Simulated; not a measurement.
Structures of equal composition on the (110) surface of silicon: Ge on all surface atoms, Cl on every dangling bond; Ge on all atoms bonded under the surface atoms, Cl on every dangling bond. The slabs share one bottom face, and each structure is named by its start. These are constructed structures in small cells; real faces may alloy, dewet or reconstruct in larger ones, and not all known structures of the face are among them. Slabs of about 16 Å, Fermi-Dirac smearing of 0.025 eV. Bottom of the slabs: built like the top, H on every dangling bond, free. Relaxed from the named starts with such symmetry as they have, on meshes of like density; energies extrapolated to zero smearing; spin only where a row says so; no spin-orbit coupling, no U. Brackets mark spin-polarised runs, whose order is one that fits the cell. Where a second, spin-polarised start was run, the lower counts.

Method: PBE (plane waves to 420 eV, PAW).

Task: Rank these by energy per 1x1 cell (lowest first), as PBE gives it.

Result: Ge on all atoms bonded under the surface atoms, Cl on every dangling bond (0.000 eV), Ge on all surface atoms, Cl on every dangling bond (0.753 eV)
